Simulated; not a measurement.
A zone-centre phonon calculation of Li3N (P6/mmm, 4 atoms in the cell) with the program.

Method: PBE (plane waves, PAW).

```
Li3N
1.0
    1.81587    -3.14519     0.00000
    1.81587     3.14519     0.00000
    0.00000     0.00000     3.85065
Li N
3 1
Direct
  0.33333   0.66667   0.00000
  0.66667   0.33333   0.00000
  0.00000   0.00000   0.50000
  0.00000   0.00000   0.00000
```

Reference input (self-consistent single point, DFT, PBE, plane waves, default PAW files): basis.ecutwfc = 30.9 Ry; kpoints.mp_grid.grid = 8 8 7; hamiltonian.xc = pbe; hamiltonian.pseudopotentials = {kind: paw} (the program's default PAW files); scf.occupations.method = fermi_dirac; scf.occupations.width = 0.0007 Ry. This run's input differs from it in these lines:

Input:
```diff
@@ -12,3 +12,3 @@
 basis:
-  ecutwfc: 30.9 Ry
+  ecutwfc: 37.1 Ry
 kpoints:
@@ -19,7 +19,7 @@
 scf:
-  occupations: { method: fermi_dirac, width: 0.0007 Ry }
-output:
-  forces: true
-  eigenvalues: true
-  stress: true
+  occupations: { method: fixed }
+phonons:
+  method: dfpt
+  dielectric: true
+  rigid_motions: translations
```

Output (repeated stretches shortened):

```
SCF iter   1: F=—  HF=-999.591740 eV  |F-HF|=—  |Δ(HF+E_count)|=         —  Δρ=8.13e-4  dr2=1.51e-4  ethr=1.77e-3  ⟨swp⟩=3.1  Hψ=6709  notcnv=0  defer=210
all-band conjugate gradients solve this SCF's bands
preconditioner: auto → none
SCF iter   2: F=—  HF=-999.591283 eV  |F-HF|=—  |Δ(HF+E_count)|=   4.57e-4  Δρ=3.75e-4  dr2=1.98e-5  ethr=1.08e-6  ⟨swp⟩=2.1  Hψ=3190  notcnv=0  defer=254
SCF iter   3: F=—  HF=-999.591340 eV  |F-HF|=—  |Δ(HF+E_count)|=   5.71e-5  Δρ=2.02e-4  dr2=1.36e-5  ethr=1.41e-7  ⟨swp⟩=2.0  Hψ=1935  notcnv=0  defer=200
SCF iter   4: F=—  HF=-999.591353 eV  |F-HF|=—  |Δ(HF+E_count)|=   1.31e-5  Δρ=1.11e-4  dr2=6.99e-6  ethr=9.74e-8  ⟨swp⟩=2.0  Hψ=1882  notcnv=0
SCF iter   5: F=—  HF=-999.591353 eV  |F-HF|=—  |Δ(HF+E_count)|=   2.75e-7  Δρ=2.64e-5  dr2=3.94e-7  ethr=4.99e-8  ⟨swp⟩=1.7  Hψ=1620  notcnv=0
SCF iter   6: F=—  HF=-999.591353 eV  |F-HF|=—  |Δ(HF+E_count)|=   1.06e-7  Δρ=2.51e-6  dr2=3.42e-9  ethr=2.82e-9  ⟨swp⟩=2.1  Hψ=1744  notcnv=0
SCF iter   7: F=-999.591353 eV  HF=-999.591353 eV  |F-HF|=5.72e-11  |Δ(HF+E_count)|=   2.24e-9  Δρ=3.30e-7  dr2=3.48e-11  ethr=1.00e-12  ⟨swp⟩=4.8  Hψ=7062  notcnv=0
SCF 1 converged in 7 iterations: F = -999.591353 eV  dr2 = 3.48e-11
DFPT response loops at Γ: preconditioner auto → none (the input reference at scf.mixing.eps_inf says where Resta's filter doesn't serve); β = 0.50 …
── the response to a field inside a basis, on 8×8×8 k-points: an SCF that follows is theirs, and a resumed run solves both again ──
Crystal: 4 atoms, lattice volume = 43.984 Å³
Bands: 8, of which v1, the nominal top of the filled ones, is band 7 counted from 1 (6 counted from 0)
k-points: 80 of 512 (irreducible under 8 space group operations)
Initial density: handed on by an earlier stage of this run
Initial wavefunctions: pseudopotential atomic-orbital guess (no wavefunctions were taken with the density)
Eigensolver: Dense (80 Hₖ)
   [... lines left out ...]
WARN: field response: ε∞ stands inside a basis, on 8×8×8 points …
Free energy (F): -999.591353 eV
Fermi energy:    2.419694 eV
   [... lines left out ...]
        341.84      1             0.4404
   [... 5 lines left out ...]
  optical modes at Γ + LO–TO along q̂ = [0.0000, 0.0000, 1.0000]:
      ω (cm⁻¹)  modes    IR ((D/Å)²/amu)
        -67.89      1             0.0000
        320.08      2            12.0225
        407.88      2            29.0481
        497.75      1             1.0991
        614.37      2             0.0000
        734.54      1             9.3813
```

The first SCF converged in 7 iterations; the run's two SCFs took 10 in all.

Summary of the result:
```
Item                                                                                                                                    Result
----------------------------------------------------------------------------------------  ----------------------------------------------------
Free energy E − TS (on the zero of these files)                                                                                   -999.5914 eV
Top of the valence band (on the code's own zero)                                                                                       2.42 eV
Gap on the k-point mesh                                                                                                                1.09 eV
Zone-centre frequencies (cm⁻¹; negative means imaginary)                                  -68, 0, 0, 0, 320, 320, 408, 408, 485, 614, 614, 680
ε∞ at this k-point mesh, which may be far from converged in small-gap cells (xx, yy, zz)                                      6.01, 6.01, 5.60
Born charges at this mesh (mean of the diagonal, e)                                                         Li 0.75, Li 0.75, Li 0.93, N -2.44
```

The starting cell has typed, rounded lattice constants, without a prior relaxation at this level. Its lattice was rescaled by up to half a per cent. The frequencies listed for the zone centre hold no LO-TO term. The imaginary optical mode means that at this level the symmetric P6/mmm structure is not a minimum: the atoms were held on their symmetric sites.

Cost on one core of a shared machine: roughly 30 s.
